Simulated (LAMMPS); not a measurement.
Consider a symmetric tilt boundary about [001] in C (diamond structure), boundary plane (410) of one grain on (4-10) of the other (0 K).

Method: classical force field (static), pair style tersoff, file SiC_1994.tersoff, run in LAMMPS.

The boundary energy (lowest found) comes out as 5.31 J/m², the excess volume is 0.09 Å and the Σ is 17. The rotation about the axis is 28.07 ° and the disorientation (full cubic symmetry) is 28.07 °. The largest excess energy of an atom is 0.63 eV and the lattice constant at 0 K is 3.556 Å. The cost is around 13 core-minutes (rough).

Potential: file SiC_1994.tersoff of the LAMMPS distribution; its header cites Tersoff, Phys Rev B, 49, 16349 (1994).
